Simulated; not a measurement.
A periodic model of liquid or glassy (it is in mid-quench) Sn18Se36: The frame is taken from the quench, at a set temperature of 870 K (mean kinetic temperature of the ramp that ends there 909 K), run with the CHGNet potential and a short-range wall. The volume is set by the preparation, not predicted. It is a model cell: composition and starting density were chosen by hand, and all elements were melted together. Levels lie close to the Fermi energy in this frame, and no moments were tried. The stretch lasted under a few ps.

```
SnSe2
1.0
   11.81551     0.00000     0.00000
    0.00000    11.81551     0.00000
    0.00000     0.00000    11.81551
Sn Se
18 36
Direct
  0.82107   0.28776   0.67868
  0.06956   0.90098   0.99482
  0.32908   0.70161   0.83644
  0.48739   0.36814   0.64564
  0.96202   0.48717   0.54137
  0.75551   0.71703   0.35111
  0.15004   0.21445   0.80198
  0.98832   0.57717   0.22878
  0.29088   0.47363   0.04996
  0.02035   0.75909   0.75271
  0.71100   0.97727   0.78868
  0.30598   0.03642   0.23257
  0.54547   0.42919   0.24129
  0.44231   0.87446   0.54977
  0.43453   0.96598   0.99216
  0.73575   0.06832   0.31753
  0.95791   0.29582   0.30489
  0.12109   0.62803   0.42727
  0.38070   0.00920   0.79166
  0.97910   0.67268   0.01255
  0.46781   0.90006   0.31162
  0.21405   0.65600   0.20542
  0.85052   0.56780   0.80004
  0.48265   0.73855   0.99719
  0.74247   0.39260   0.09661
  0.88886   0.08986   0.48552
  0.19766   0.42238   0.23425
  0.81167   0.90659   0.01122
  0.36384   0.56386   0.51814
  0.62248   0.21741   0.76812
  0.71050   0.85440   0.18381
  0.58002   0.80461   0.72019
  0.62648   0.07352   0.02118
  0.19881   0.90894   0.43401
  0.94551   0.10542   0.78580
  0.22881   0.09956   0.00196
  0.10232   0.26013   0.50848
  0.21033   0.82642   0.66668
  0.19109   0.50733   0.58952
  0.68185   0.11171   0.55993
  0.56165   0.21002   0.31831
  0.21481   0.09943   0.55480
  0.10130   0.28370   0.01904
  0.82674   0.72311   0.58562
  0.98734   0.91595   0.21826
  0.80046   0.46833   0.38090
  0.97812   0.81417   0.46837
  0.41860   0.29050   0.04785
  0.40699   0.13485   0.56727
  0.76696   0.58197   0.12596
  0.68447   0.46267   0.62196
  0.01901   0.50570   0.87840
  0.27804   0.48000   0.83802
  0.90929   0.10029   0.16659
```

All values below come from PBE, scalar-relativistic without spin-orbit coupling, PAW (unnamed code default set, large-core Se) (plane waves to 420 eV). Sampling: one k-point at (1/4, 1/4, 1/4); Fermi-Dirac width 0.1 eV; no spin polarisation. One k-point is coarse where levels lie close to the Fermi energy, as here: forces can move by some tenths of an eV/Å on a denser mesh.

**Question.** What static pressure (without the ions' kinetic part) does the frame have on this sampling and cutoff?

**Answer.** 1.59 GPa

**Question.** Which atoms bear the largest forces, and how large is the r.m.s. force component?

**Answer.** Sn18 (2.37 eV/Å along [0.35, 0.82, -0.45]), Sn5 (2.21 eV/Å along [-0.87, -0.26, 0.41]), Se39 (2.00 eV/Å along [0.34, -0.36, 0.87]), Se27 (1.67 eV/Å along [-0.63, -0.01, 0.78]), Se53 (1.39 eV/Å along [0.26, 0.14, -0.96]), Sn13 (1.38 eV/Å along [0.33, -0.70, -0.63]), Se31 (1.29 eV/Å along [-0.49, 0.75, -0.45]), Sn6 (1.28 eV/Å along [0.16, -0.76, 0.63]). The r.m.s. component is 0.55 eV/Å.
